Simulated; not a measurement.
N vacancy in epsilon TaN (start: the N site; 72-site cell, 4×4×4 Γ-centred sampling), charge 0. Level of theory: PBE, PAW (plane waves to 420 eV).

| Property | Result |
|---|---|
| total energy of the defect cell | -371081.9790 eV |
| total energy of the perfect cell | -371469.2101 eV |
| μ(N) in N2 molecule in a box, atoms added −1 | -384.0131 eV |
| Δμ(N), N-rich | -0.665 eV |

**Question.** Work out the formation energy.

**Answer.** E_f = E(defect) − E(perfect) − Σ n μ = 387.231 − (384.678) = 2.55 eV.
